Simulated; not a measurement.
# Li, point defects

The reference is a 12-atom supercell of Li in the bcc (W type) structure (space group Im-3m, No. 229; a = 3.4348 Å) at its relaxed geometry.

One neutral defect a cell, atoms relaxed at fixed cell.

Calculations: DFT with PBE, PAW potentials and a 420 eV plane-wave cutoff, without spin-orbit coupling, earlier PAW set.

| variant | pressure | largest displacement of a host atom from its site in the perfect cell |
|---|---|---|
| perfect supercell | 0.0 GPa | – |
| Li interstitial (started 1.81 Å from the nearest host atom), unshaken start | 1.4 GPa | 1.13 Å |
| Na on a Li site | 0.9 GPa | 0.11 Å |
| Rb on a Li site, symmetric start | 2.7 GPa | 0.28 Å |
| Li interstitial (started 1.74 Å from the nearest host atom) | 1.4 GPa | 1.02 Å |
| H interstitial (started 1.81 Å from the nearest host atom) | ___ | ___ |

Question: Some entries are withheld; estimate them.

Answer: 
- H interstitial (started 1.81 Å from the nearest host atom), pressure: -0.4 GPa
- H interstitial (started 1.81 Å from the nearest host atom), largest displacement of a host atom from its site in the perfect cell: 0.36 Å

The cell is small, so the values are those of an ordered compound at a high defect concentration; dilute-limit values will differ. Rb, with its symmetric start, kept that symmetry and may sit on a saddle. The Li interstitial with the unshaken start had no symmetry in this cell to hold it; the other defects started slightly shaken. The final runs are not spin-polarised.
